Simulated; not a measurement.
# A computed series for Re: pressure series

The reference is Re in the hcp (Mg type) structure (space group P6_3/mmc, No. 194; a = 2.775 Å, c = 4.483 Å).

Cell and atoms are relaxed at each pressure.

Method: PBE, without spin-orbit coupling.

```tsv
case	shortest interatomic distance	density
base	5.207 bohr	20.68 g/cm³
pressure −2 GPa	5.216 bohr	20.57 g/cm³
pressure −1 GPa	5.212 bohr	20.62 g/cm³
pressure 3 GPa	5.193 bohr	(withheld)
pressure 7 GPa	5.175 bohr	21.07 g/cm³
pressure 15 GPa	5.141 bohr	(withheld)
pressure 30 GPa	5.086 bohr	22.19 g/cm³
pressure 50 GPa	5.022 bohr	23.05 g/cm³
pressure 75 GPa	4.955 bohr	(withheld)
pressure 100 GPa	4.897 bohr	24.86 g/cm³
```

Q: What belongs in the blanks?

A: 
- pressure 3 GPa, density: 20.85 g/cm³
- pressure 15 GPa, density: 21.48 g/cm³
- pressure 75 GPa, density: 24.00 g/cm³

Load acts through the strain it causes; cell and atoms are relaxed under it. Stability against distortions was not tested. No other phases were tried under pressure. All final runs are without spin polarisation.
